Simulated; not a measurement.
**A computed series for CsVN2: pressure series**

Start from CsVN2 (space group Fd-3m, No. 227; a cell from a computed database, its experimental status unchecked).

```
CsVN2
1.0
    0.00000     4.15850     4.15850
    4.15850     0.00000     4.15850
    4.15850     4.15850     0.00000
Cs V N
2 2 4
Direct
  0.75000   0.75000   0.75000
  0.50000   0.50000   0.50000
  0.25000   0.25000   0.25000
  0.00000   0.00000   0.00000
  0.12500   0.12500   0.12500
  0.62500   0.12500   0.12500
  0.12500   0.12500   0.62500
  0.12500   0.62500   0.12500
```

Cell and atoms are relaxed at each pressure.

All numbers come from plane-wave PAW DFT at the r2SCAN level (unnamed code 500 eV), scalar-relativistic without spin-orbit coupling.

```tsv
pressure (GPa)	volume per atom (Å³/atom)
-2	18.304
-1	18.137
0	17.978
1.8	17.708
4.2	17.378
9	16.801
18	15.922
30	?
45	14.144
```

### Question
Fit the third-order Birch–Murnaghan form P(V) = (3B₀/2)[(V₀/V)^(7/3) − (V₀/V)^(5/3)]·[1 + (3/4)(B₀′ − 4)((V₀/V)^(2/3) − 1)] (squares taken in P) to the rows shown and predict the withheld row.

### Answer
Least squares on the printed values gives V₀ = 17.978 Å³/atom, B₀ = 116 GPa, B₀′ = 4.0; this predicts 15.014 Å³/atom, and the run gives 15.017 Å³/atom, 0.003 higher.

Load acts through the strain it causes; cell and atoms are relaxed under it. Whether these cells are dynamically stable was not tested. No other phases were tried under pressure. Seeded moments were not kept for the base. All final runs are without spin polarisation.
